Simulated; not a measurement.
**WC: response to strain**

The parent structure is WC (space group P-6m2, No. 187; a = 2.922 Å, c = 2.846 Å; relaxed with 0.1 eV smearing). Axes: x lies along a and z along c of the hexagonal cell.

Strains are applied to the cell and any free atomic positions relax.

Level of theory: PBE, no spin-orbit coupling.

Candidates:
(a) uniaxial strain ε_xx = +2.50 %
(b) uniaxial strain ε_xx = −0.50 %
(c) uniaxial strain ε_xx = +1.00 %
(d) uniaxial strain ε_xx = +3.00 %

Notes on the quantities. energy relative to the base: free energy F.

Problem. Order them by energy relative to the base, highest first.

Solution. (d) uniaxial strain ε_xx = +3.00 % (+19 meV/atom), (a) uniaxial strain ε_xx = +2.50 % (+14 meV/atom), (c) uniaxial strain ε_xx = +1.00 % (+2.2 meV/atom), (b) uniaxial strain ε_xx = −0.50 % (+0.6 meV/atom)

Stability against distortions was not tested. All final runs are without spin polarisation.
